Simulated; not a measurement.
A periodic model of amorphous C72:

```xyz
72
Lattice="8.5360 0.0000 0.0000 0.0000 8.5360 0.0000 0.0000 0.0000 8.5360" Properties=species:S:1:pos:R:3 pbc="T T T"
C      8.4417     7.0373     5.8564
C      7.2565     6.1585     8.0845
C      1.6228     2.7327     8.4870
C      0.0631     2.7442     3.0579
C      8.0905     8.3873     5.2363
C      7.4668     3.9897     5.1663
C      5.2750     1.4149     2.9828
C      5.3432     2.6896     2.4191
C      3.0387     4.4413     4.5911
C      5.9796     6.6616     1.5915
C      4.9286     6.4383     6.1200
C      8.3404     4.8257     4.3878
C      2.4968     7.5206     4.8370
C      7.2887     4.7405     8.4599
C      2.2342     1.4420     8.3488
C      6.6320     4.5269     6.1226
C      0.5032     2.9270     0.7481
C      0.4302     2.1078     1.8627
C      7.1711     1.8559     6.3015
C      5.2662     7.6154     2.2921
C      0.6863     8.4909     2.9459
C      4.9088     7.9588     6.3000
C      2.2563     3.8857     7.9803
C      0.1464     4.1521     3.1657
C      6.3398     2.0579     0.2682
C      5.6264     0.4252     2.0620
C      4.8291     1.2686     4.3638
C      4.1199     2.2841     5.0487
C      8.4570     4.2362     0.7844
C      7.2572     0.4928     6.1403
C      6.1660     5.8948     6.1013
C      2.6292     5.4788     3.7764
C      5.7210     5.3247     1.7899
C      3.6594     7.8547     4.1826
C      3.1883     1.2052     7.2931
C      2.2543     5.3033     8.4012
C      1.0876     7.4287     6.7307
C      4.6069     4.9493     2.5291
C      0.9843     7.1125     2.9274
C      3.7773     5.6941     6.5503
C      2.2363     7.8292     6.1885
C      6.0997     0.7481     0.7182
C      3.8647     3.3903     4.1967
C      6.7670     2.5078     7.4958
C      3.3408     7.4049     8.1839
C      4.1082     7.2237     2.9976
C      0.2932     4.9019     1.9850
C      6.6774     7.0174     0.4239
C      2.2394     7.6181     0.4517
C      0.3602     6.0285     4.8295
C      6.0215     3.0187     1.2187
C      8.3545     1.9416     4.1724
C      4.7114     8.4986     4.9262
C      7.1817     6.7700     6.6979
C      0.9150     0.7757     1.7996
C      3.4237     2.2449     6.3670
C      6.8282     3.8924     7.3527
C      3.5949     8.3279     7.0815
C      1.6061     6.5028     4.1462
C      3.6638     5.8876     2.9087
C      1.7577     0.4122     0.6998
C      6.4468     8.1290     6.9346
C      0.0926     0.5461     4.1308
C      1.5956     6.3351     0.6847
C      2.9571     3.5247     6.8133
C      4.5651     3.6414     3.0163
C      6.4068     8.2541     8.4012
C      3.1738     4.6048     5.9663
C      7.7193     2.5980     5.2394
C      3.3125     6.0304     7.8129
C      0.8161     6.1932     1.8346
C      6.3712     4.3548     1.0427
```

The numbers are results of PBE, scalar-relativistic without spin-orbit coupling (plane waves to 420 eV, PAW), not measurements. In the spin-polarised cell the level spacing at the Fermi energy can part levels of unlike spin.

It comes from a melt-quench run on a machine-learned potential (CHGNet), relaxed afterwards by DFT. The hot cell started wider than the set density and was brought back towards it in steps. It is the lowest in DFT energy of 2 quenches. It is a model cell: composition and starting density were chosen by hand, and all elements were melted together. No dispersion term was used. A short ab initio anneal came between quench and relaxation. Its density started from a set value of 3.00 and ended at 2.31 g/cm³. The quench (nominally 250 K/ps over its main leg) was far faster than any real one, so the model tends to hold more defects than a real film. One small periodic cell is one sample of the glass; other quenches scatter about these values. The volume was held where the preparation left it, at a PBE pressure of 12.5 GPa. Stress components on the final sampling reach 19.9 GPa. On a 2×2×2 Γ-centred mesh force components of up to 0.27 eV/Å stay, since the relaxation ran on one k-point at (1/4, 1/4, 1/4).

Cut-offs for bonds: C-C 1.78 Å.

Q: Give the coordination numbers, mean bond lengths and angles.

A: 
```
Item                                                    Value
----------------------  -------------------------------------
Mean coordination of C   3.08 (1 with 2, 64 with 3, 7 with 4)
Mean C-C bond           1.433 Å (spread 0.058 Å, 111 counted)
Bond angle at C                      mean 117.5°, spread 7.7°
```

Q: Which atoms depart from the most common coordination of their element?

A: C1 has 4 (C50 1.51 Å, C37 1.52 Å, C5 1.53 Å, C54 1.54 Å); C14 has 4 (C2 1.47 Å, C57 1.47 Å, C72 1.50 Å, C29 1.54 Å); C22 has 4 (C53 1.49 Å, C11 1.53 Å, C58 1.57 Å, C62 1.67 Å); C37 has 2 (C41 1.33 Å, C1 1.52 Å); C54 has 4 (C31 1.47 Å, C2 1.52 Å, C1 1.54 Å, C62 1.56 Å); C58 has 4 (C45 1.46 Å, C35 1.49 Å, C22 1.57 Å, C41 1.70 Å); C59 has 4 (C32 1.49 Å, C39 1.50 Å, C50 1.50 Å, C13 1.52 Å); C62 has 4 (C30 1.45 Å, C67 1.47 Å, C54 1.56 Å, C22 1.67 Å).
